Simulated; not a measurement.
A run: K2Te with a change (uniaxial strain ε_zz = −3.00 %); PBEsol, spin-orbit coupling left out.

Input:

Input:
```yaml
crystal:
  lattice:
    - [0, 4.0454543595, 3.9240907287]
    - [4.0454543595, 0, 3.9240907287]
    - [4.0454543595, 4.0454543595, 0]
  atoms:
    - { symbol: K, position: [0.25, 0.25, 0.25] }
    - { symbol: K, position: [0.75, 0.75, 0.75] }
    - { symbol: Te, position: [0, 0, 0] }
basis: { ecutwfc: 420, ecutrho_ratio: 4, xc_grid: 2, fft_grid_basis: typed }
kpoints: { mp_grid: { grid: [7, 7, 7] } }
hamiltonian:
  xc: pbesol
  dispersion: none
  pseudopotentials: { kind: paw }
scf: { occupations: { method: fermi_dirac, width: 0.05 }, convergence: { dr2_threshold: 0.0000000003 } }
relax: { f_tol: 0.005, max_steps: 50 }
output: { forces: true, stress: true }
checkpoint: { write: state.ck, write_every: 1000 }
```

Output (explanatory and most iteration lines left out):

```
Relaxation: its limit of steps is 50 (relax.max_steps)
Pseudopotential: K, paw, valence charge 9
Pseudopotential: Te, paw, valence charge 16
Crystal: 3 atoms, lattice volume = 128.441 Å³
Basis set: ecut = 420 eV, 2549 PW (Γ), exchange–correlation on 80×80×80 points (8 copies of the dense FFT grid, shifted against one another)
Bands: 21, of which v1, the nominal top of the filled ones, is band 17 counted from 1 (16 counted from 0)
Symmetry: 16 space group operations
Space group: I4/mmm (ITA 139), of the structure as read, at distance tolerance 5.0e-5 Å
k-points: 40 of 343
Functional: x = pbesol(κ = 0.804, μ = 0.12345679012345678), c = pbesol(β = 0.046)
SCF iter   1: F=—  HF=-9936.569187 eV  |F-HF|=—  |Δ(HF+E_count)|=         —  Δρ=1.89e-3  dr2=3.47e-3  ethr=1.77e-3  ⟨swp⟩=6.8  Hψ=4362  notcnv=0
SCF iter   2: F=—  HF=-9936.566708 eV  |F-HF|=—  |Δ(HF+E_count)|=   2.48e-3  Δρ=7.66e-4  dr2=3.79e-4  ethr=1.02e-5  ⟨swp⟩=2.0  Hψ=1699  notcnv=0
SCF 1 converged in 7 iterations: F = -9936.567080 eV  dr2 = 1.07e-10
relax step   1: F+E_penalty+E_count = -9936.56707972 eV  Δ(F+E_penalty+E_count) = +0.000e0 eV  max|allowed force component| = 1.850e-17 eV/Å  Δτ_max = 0.0000 Å  (7 SCF iters, accepted)
SCF converged after 7 iterations
Free energy (F): -9936.567080 eV
Internal energy: -9936.567080 eV  (E = F + TS)
E sigma→0 (E₀):  -9936.567080 eV
Fermi energy:    4.066654 eV
--- Forces (eV/Å), atoms counted from 1 ---
  atom   1  K      0.00000000    -0.00000000    -0.00000000
  atom   2  K     -0.00000000    -0.00000000     0.00000000
  atom   3  Te     0.00000000    -0.00000000    -0.00000000
--- Stress (GPa, compression-positive) ---
        0.320520       0.000000      -0.000000
        0.000000       0.320520      -0.000000
       -0.000000      -0.000000       0.753306
  P = ⅓ Tr σ = 0.4648 GPa (4.648 kbar)
--- Relaxed structure (1 steps of the walk, 1 accepted, 0 SCFs on fresh bases) ---
  atoms:
    - { symbol: K, position: [0.25000000000000006, 0.25000000000000006, 0.24999999999999994] }
    - { symbol: K, position: [0.7500000000000002, 0.7500000000000002, 0.75] }
    - { symbol: Te, position: [0.0, 0.0, 0.0] }
```

Spin-orbit coupling, missing from the scalar runs, can matter with Te. Whether these cells are dynamically stable was not tested. The cell was made from K₂Te in the anti-fluorite structure (space group Fm-3m, No. 225) by this change: uniaxial strain ε_zz = −3.00 %.
